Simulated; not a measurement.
Terminations of the (111)B surface of zinc-blende InP (P plane on top), measured from the surface '2x2 with 3 H on 4 top atoms'. Atoms come from or go to: Al: fcc Al, H: ½ H2(g), I: ½ I2(g), Mg: hcp Mg, N: ½ N2(g), O: ½ O2(g), P: black phosphorus, Si: silicon. ΔE is the energy of forming the row's surface from that one (negative: more stable at these reservoirs); the vacuum level's shift is aligned on the shared bottom. No zero-point or thermal terms. These are constructed structures in small cells; real faces may alloy, dewet or reconstruct in larger ones, and not all known structures of the face are among them. Slabs of about 14 Å, Fermi-Dirac smearing of 0.025 eV. Bottom of the slabs: H caps. Relaxed from the named starts with such symmetry as they have, on meshes of like density; energies extrapolated to zero smearing; spin only where a row says so; no spin-orbit coupling, no U. Brackets mark spin-polarised runs, whose order is one that fits the cell. Where a second, spin-polarised start was run, the lower counts. A dash marks a value that is undefined for that row (no clear gap, or no work function of a gapped slab) or was not read reliably on its mesh.

All values below come from PBE (plane waves to 420 eV, PAW).

```csv
surface,atoms added per 1x1,ΔE per 1x1 (eV),slab gap (eV),shift of the vacuum level (eV),work function (eV)
2x2 P vacancy (3 In–In bonds formed),"-0.75 H, -0.25 P",0.74,0.44,1.17,–
2x2 with 3 NH2 on 4 top atoms,"+0.75 H, +0.75 N",-0.26,0.76,-0.63,–
"2x2 cell from a buckled start [spin, 1.0 μB a cell]",-0.75 H,0.94,–,0.73,–
"H on every top atom [spin start, no net moment]",+0.25 H,0.17,–,-1.32,2.16
2x2 Al adatom at T4 (3 Al–P bonds formed),"+0.25 Al, -0.75 H",0.56,0.54,0.16,–
2x2 P adatom at T4 (3 P–P bonds formed),"-0.75 H, +0.25 P",0.76,0.44,0.63,–
"2x2 Mg adatom at T4 (3 Mg–P bonds formed) [spin, 1.0 μB a cell]","-0.75 H, +0.25 Mg",0.51,–,-0.58,–
"2x2 with 2 H on 4 top atoms [spin, 1.0 μB a cell]",-0.25 H,(withheld),–,0.28,–
"2x2 Mg adatom at H3 [spin, 1.0 μB a cell]","-0.75 H, +0.25 Mg",0.41,–,-0.26,–
"2x2 Si adatom at H3 [spin, 0.5 μB a cell]","-0.75 H, +0.25 Si",0.68,–,0.73,–
"2x2 O adatom at T4 (2 O–P, 1 P–P bonds formed; 1 In–O, 2 In–P bonds broke) [spin, 0.6 μB a cell]","-0.75 H, +0.25 O",0.47,–,1.04,5.28
"I on every top atom (like top atoms buckled by 0.7 Å) [spin, 0.8 μB a cell]","-0.75 H, +1 I",0.03,–,0.72,–
```

Problem. Complete the blanks.

Solution. 
- 2x2 with 2 H on 4 top atoms [spin, 1.0 μB a cell], ΔE per 1x1 (eV): 0.31
